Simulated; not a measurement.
A structure of BN 3C slid on a shuffle plane off equilibrium:

```
CELL_PARAMETERS angstrom
      2.56305     0.00000     0.00000
     -1.28153     2.21967     0.00000
      0.00000     1.18382    12.55633
ATOMIC_POSITIONS crystal
  B  0.00000 0.00000 0.00000
  N  0.96667 0.93333 0.12500
  B  0.28889 0.57778 0.16667
  N  0.25556 0.51111 0.29167
  B  0.57778 0.15556 0.33333
  N  0.54445 0.08889 0.45833
  B  0.86667 0.73333 0.50000
  N  0.83333 0.66667 0.62500
  B  0.15556 0.31111 0.66667
  N  0.12222 0.24445 0.79167
  B  0.44445 0.88889 0.83333
  N  0.67778 0.35556 0.95833
```

Computed with PBE (plane waves to 420 eV, PAW). No spin–orbit coupling. Its k-point mesh 9×9×2, Fermi–Dirac width 0.01 eV.

Problem. What forces act on the atoms (eV/Å, in the order given)?

Solution. 
```
atom     Fx      Fy      Fz
----  -----  ------  ------
B1    0.000   0.357   0.343
N2    0.000  -0.147   0.312
B3    0.000   0.022  -0.164
N4    0.000  -0.013   0.191
B5    0.000   0.002  -0.185
N6    0.000  -0.001   0.189
B7    0.000   0.006  -0.193
N8    0.000   0.012   0.181
B9    0.000  -0.035  -0.318
N10   0.000  -0.359  -0.236
B11   0.000   1.731  -1.327
N12   0.000  -1.574   1.208
```
